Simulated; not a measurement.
**LaAlO3: pressure series**

Consider LaAlO3 (space group R-3c, No. 167; a = 5.353 Å, c = 13.048 Å (hexagonal axes)).

Cell and atoms are relaxed at each pressure. At 45 and 60 GPa the octahedral tilts vanish and the structure becomes the cubic perovskite (Pm-3m), so no hexagonal a is listed there.

Level of theory: PBEsol, scalar-relativistic without spin-orbit coupling.

```
change            band gap  lattice parameter a
----------------  --------  -------------------
base               3.94 eV              5.353 Å
pressure −2 GPa    3.96 eV                    ?
pressure −1 GPa    3.95 eV              5.363 Å
pressure 1.8 GPa   3.93 eV              5.337 Å
pressure 4.2 GPa   3.91 eV                    ?
pressure 9 GPa     3.86 eV              5.277 Å
pressure 18 GPa    3.75 eV              5.211 Å
pressure 30 GPa    3.61 eV              5.137 Å
pressure 45 GPa          ?                    –
pressure 60 GPa          ?                    –
```

Task: Complete the table.

Result: 
- pressure −2 GPa, lattice parameter a: 5.373 Å
- pressure 4.2 GPa, lattice parameter a: 5.316 Å
- pressure 45 GPa, band gap: 3.57 eV
- pressure 60 GPa, band gap: 3.56 eV

Load acts through the strain it causes; cell and atoms are relaxed under it. Stability against distortions was not tested. Competing high-pressure phases were not computed.
